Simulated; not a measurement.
We look at the formation energy of Fe5Bi (P6/mmm) from the elements. Reaction: Bi (R-3m) + 5 Fe (bcc) → Fe5Bi (P6/mmm). Negative: the products are lower in energy. The value is per atom of the solid.

Fe5Bi (P6/mmm), 6 atoms in the cell; this is a structure built by hand that this text hasn't matched to a measured one; spin state with PBE: parallel moments, net moment 11.6 μB a cell, k-point mesh 12×12×12 on the run's own vectors.
```yaml
crystal:
  lattice:
    - [0.00000, 0.00000, 4.13884]
    - [4.93240, 0.00000, 0.00000]
    - [-2.46620, 4.27159, 0.00000]
  atoms:
    - { symbol: Bi, position: [0.00000, 0.00000, 0.00000] }
    - { symbol: Fe, position: [0.00000, 0.33333, 0.66667] }
    - { symbol: Fe, position: [0.00000, 0.66667, 0.33333] }
    - { symbol: Fe, position: [0.50000, 0.50000, 0.00000] }
    - { symbol: Fe, position: [0.50000, 0.00000, 0.50000] }
    - { symbol: Fe, position: [0.50000, 0.50000, 0.50000] }
```

Bi (R-3m), 2 atoms in the cell, k-point mesh 16×16×16 on the run's own vectors. Conventional cell: a = b = 4.580 Å, c = 12.191 Å, α = β = 90.00°, γ = 120.00°.

Fe (bcc, Im-3m), 1 atom in the cell; spin state with PBE: net moment 2.2 μB a cell, k-point mesh 30×30×30 on the run's own vectors. Conventional cell: a = b = c = 2.832 Å, α = β = γ = 90.00°.

All numbers come from an electronic-structure code, plane waves with PAW, the program's default PAW set, cutoff 500 eV with r2SCAN and 420 eV with PBE. The structures are at rest with PBE; other levels are single points on them. Neutral cells; Fermi-Dirac smearing of at most 0.10 eV in the solids, energies taken to zero width. The lattices are those relaxed with PBE, so at other levels the solids can be strained. A dispersion term (D3(BJ), or D4 for r2SCAN) was computed beside these levels and is taken off wherever the name lacks it. No zero-point or thermal terms. No structure search was made; lower ones may exist. The runs are scalar-relativistic, without spin-orbit coupling. Spin states are those reached from the starting moments, not proven ground states. The state moves with the level: Fe5Bi (P6/mmm) has a net moment of 13.5 μB with r2SCAN and 11.6 μB with PBE; Fe (bcc) has a net moment of 2.6 μB with r2SCAN and 2.2 μB with PBE. Where moments are parallel, another order may lie lower.

Q: Estimate the value that r2SCAN returns for this input.

A: 0.37 eV/atom, for Bi (R-3m) + 5 Fe (bcc) → Fe5Bi (P6/mmm).
